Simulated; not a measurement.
Start from CdGa₂Se₄ (space group I-4, No. 82; a = 5.868 Å, c = 10.979 Å). Axes: x, y, z lie along a, b, c of the conventional cell.

The values are results of PBE, spin-orbit coupling left out, not measurements.

Now apply this change: the cell is stretched by 2.25 % along z with no lateral relaxation; the atoms relax in the strained cell.

Q: Predict the stress tensor and what it implies for the stiffness.

A: Stress of the strained cell less that of the base (GPa, compression positive):
```
  -0.54    0.00    0.00
   0.00   -0.54    0.00
   0.00    0.00   -1.05
```

Then −Δσ_ii/ε with ε = 0.0225 gives secant stiffness values (nonlinear terms included at this strain): C33 ≈ 47 GPa, C13 ≈ 24 GPa and C23 ≈ 24 GPa.

Stability against distortions was not tested.
